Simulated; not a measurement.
We consider cubic perovskite RbZnF3, described by BLYP (plane waves, PAW).

Numerical settings: plane-wave cutoff 520 eV, 8×8×8 k mesh, Fermi–Dirac smearing 0.01 eV, scalar-relativistic PAW data made under PBE.

Properties against volume:

```tsv
V (Å³/atom)	P (GPa)	direct gap at Γ (eV)	smallest gap on the k mesh (eV)
14.213	4.61	5.165	3.858
14.515	2.90	4.997	3.787
14.818	1.37	4.835	3.718
15.120	0.01	4.680	3.650
15.422	-1.21	4.531	3.584
15.725	-2.29	4.388	3.520
16.027	-3.25	4.251	3.456
```

The fundamental gap (3.65 eV at the equilibrium volume, with added k points) lies elsewhere than Γ–Γ.

Note: the volume lies 8 % above that of the published cell.

Spin–orbit coupling is not included.
